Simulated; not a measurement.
rock-salt CaO: the defect O vacancy + O vacancy

Level of theory: PBE, PAW (plane waves to 420 eV). Cell: 64 sites, 2×2×2; final energies on a 2×2×2 shifted mesh. Sites at the start: the O site; O 3.42 Å away. Charged cells carry a point-charge image correction with potential alignment at far atoms. Dielectric constants: PBE linear response of the host. Host gap at this level: 3.66 eV. Finite-size and sampling errors can reach tenths of an eV here. Levels are measured in PBE's own, too narrow, gap. Spin–orbit coupling is left out. Each state is the lowest found from its start; charges 0 and +2 were run only without spin polarisation, so a triplet or an open-shell singlet was not tried.

Formation energies E_f are given with the Fermi level at the valence-band maximum. Chemical conditions: Ca-rich (Δμ(O) = -5.89 eV; only phases computed here count, gases as isolated molecules at 0 K); O-rich (Δμ(O) = 0.00 eV; only phases computed here count, gases as isolated molecules at 0 K). Reference phases: O: O2 molecule in a box.

| charge | moment (μB) | point group | largest move off a lattice site (Å) | image correction with alignment (eV) | E_f, Ca-rich (eV) | E_f, O-rich (eV) |
|---|---|---|---|---|---|---|
| +4† | not spin-polarised | – | 0.30 | 1.48 | – | – |
| +2 | not spin-polarised | D2h | 0.20 | 0.19 | -3.61 | 8.18 |
| +1† | 1.0 | – | 0.14 | -0.05 | – | – |
| 0† | not spin-polarised | – | 0.10 | 0.00 | 1.56 | 13.35 |

† No level is given, as an automatic test for localised carriers was not passed. This doesn't show that the vacancies' electrons are delocalised: at charge +4 both vacancies are empty, so there is no carrier to localise.

Point groups are those of the whole cell at tolerances of 0.03 and 0.1 Å ("near" where only the looser one holds); none is given for unsettled states.

Flagged in the runs: a strain field that reaches the edge of the cell.

All states together cost about 40 core-minutes (a rough figure).
